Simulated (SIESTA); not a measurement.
A self-consistent single point of bcc Mo with every second atom taken out (1 atom left in the cell) with SIESTA.

Method of the run: LDA PW92, numerical atomic orbitals DZP, PseudoDojo LDA standard norm-conserving potentials (rewritten from UPF to PSML) run with SIESTA.

The change in words: 2 x 1 x 1 supercell, one Mo atom taken out, nothing relaxed; kgrid.MonkhorstPack: 8 8 8 → 4 8 8. Reference geometry:
```
Mo
1.0
   -1.56713     1.56713     1.56713
    1.56713    -1.56713     1.56713
    1.56713     1.56713    -1.56713
Mo
1
Direct
  0.00000   0.00000   0.00000
```

Reference input (self-consistent single point, DFT, LDA PW92, numerical atomic orbitals DZP, PseudoDojo LDA standard norm-conserving potentials (rewritten from UPF to PSML)): XC.functional = LDA; XC.authors = PW92; potentials = PseudoDojo LDA standard; PAO.BasisSize = DZP; PAO.EnergyShift = 0.01 Ry; MeshCutoff = 300 Ry; kgrid.MonkhorstPack = 8 8 8; OccupationFunction = FD; ElectronicTemperature = 0.1 eV; MaxSCFIterations = 150; SCF.Mixer.Method = Broyden; SCF.Mixer.Weight = 0.25. This run's input differs from it in these lines:

```diff
@@ -9,7 +9,7 @@
 %endblock ChemicalSpeciesLabel
-LatticeConstant              2.714340 Ang
+LatticeConstant              5.428680 Ang
 %block LatticeVectors
     -0.577350295    0.577350295    0.577350295
-     0.577350295   -0.577350295    0.577350295
-     0.577350295    0.577350295   -0.577350295
+     0.288675148   -0.288675148    0.288675148
+     0.288675148    0.288675148   -0.288675148
 %endblock LatticeVectors
@@ -17,3 +17,3 @@
 %block AtomicCoordinatesAndAtomicSpecies
-     0.000000000    0.000000000    0.000000000  1
+    -1.567125000    1.567125000    1.567125000  1
 %endblock AtomicCoordinatesAndAtomicSpecies
@@ -26,3 +26,3 @@
 %block kgrid.MonkhorstPack
-    8   0   0  0.0
+    4   0   0  0.0
     0   8   0  0.0
```

Output (repeated stretches shortened):

```
        iscf     Eharris(eV)        E_KS(eV)     FreeEng(eV)     dDmax    Ef(eV) dHmax(eV)
   scf:    1    -1902.558224    -1908.061713    -1908.114380  0.333994 -2.147977 10.422889
   scf:    2    -1912.133101    -1910.405488    -1910.460287  0.266070 -3.240572  4.148026
   scf:    3    -1911.080565    -1910.864454    -1910.925460  0.126526 -4.011661  0.176516
   scf:    4    -1910.871899    -1910.870529    -1910.940444  0.027552 -4.042804  0.085079
   scf:    5    -1910.868237    -1910.869455    -1910.940841  0.005454 -4.057489  0.024623
   scf:    6    -1910.869909    -1910.869686    -1910.940893  0.001664 -4.062378  0.006097
   scf:    7    -1910.869298    -1910.869494    -1910.940908  0.001548 -4.063971  0.004935
   scf:    8    -1910.869374    -1910.869434    -1910.940909  0.000292 -4.065524  0.001606
   scf:    9    -1910.869426    -1910.869430    -1910.940909  0.000057 -4.065948  0.001111
   scf:   10    -1910.869408    -1910.869419    -1910.940909  0.000061 -4.066233  0.000787
SCF Convergence by DM+H criterion
max |DM_out - DM_in|         :     0.0000612016
max |H_out - H_in|      (eV) :     0.0007865236
SCF cycle converged after 10 iterations

Using DM_out to compute the final energy and forces

siesta: E_KS(eV) =            -1910.8694

siesta: E_KS - E_eggbox =     -1910.8694

siesta: Atomic forces (eV/Ang):
     1   -0.000000   -0.000000   -0.000000
   Tot   -0.000000   -0.000000   -0.000000
   Max    0.000000
   Res    0.000000    sqrt( Sum f_i^2 / 3N )
   Max    0.000000    constrained

Stress tensor Voigt[x,y,z,yz,xz,xy] (kbar):      299.77      187.37      187.37      -70.35        0.00        0.00
(Free)E + p*V (eV/cell)    -1915.2616
Target enthalpy (eV/cell)    -1910.9409

siesta: Program's energy decomposition (eV):
siesta: FreeEng =     -1910.940909

siesta: Stress tensor (static) (eV/Ang**3):
siesta:     0.187104    0.000000    0.000000
siesta:     0.000000    0.116946   -0.043908
siesta:     0.000000   -0.043908    0.116946

siesta: Cell volume =         30.789377 Ang**3

siesta: Pressure (static):
siesta:                Solid            Molecule  Units
siesta:          -0.00152840         -0.00152840  Ry/Bohr**3
siesta:          -0.14033168         -0.14033168  eV/Ang**3
siesta:        -224.83613190       -224.83613190  kBar
```

The run converged in 10 iterations. Against the reference run the free energy rises by 3.13 eV/atom. Half of all atoms are missing here, so this is the energy of a half-empty, unrelaxed lattice and not the formation energy of an isolated vacancy, which needs a much larger supercell.

The starting cell has typed, rounded lattice constants, without a prior relaxation at this level. Its lattice was rescaled by up to half a per cent. Spin polarisation is off. Values carry the incompleteness of an atom-centred basis.
